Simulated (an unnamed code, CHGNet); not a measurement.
## SiTe2 (P-3m1, No. 164, 3 atoms in the cell; start mp-2755): properties by level of theory

| level (code) | lattice constant a (Å) | lattice parameter c (Å) |
|---|---|---|
| CHGNet 0.3.0 | … | 6.629 |
| PBE (unnamed code) | … | … |
| r²SCAN+rVV10 (unnamed code) | … | 6.747 |

Problem. Complete the blanks.

Solution. 
- CHGNet 0.3.0, lattice constant a (Å): 3.896
- PBE (unnamed code), lattice constant a (Å): 3.798
- PBE (unnamed code), lattice parameter c (Å): 7.364
- r²SCAN+rVV10 (unnamed code), lattice constant a (Å): 3.788

Caveats: the relaxation could not lower the start's symmetry, so the cell can be a saddle point above a distorted one (CHGNet 0.3.0, PBE, r²SCAN+rVV10). The unnamed code's density-functional and Hartree–Fock values are scalar-relativistic unless marked +SOC, with PAW data made under PBE.

Static lattice: no zero-point or thermal effects.

A start named mp-… is a Materials Project structure, which need not be a measured phase.
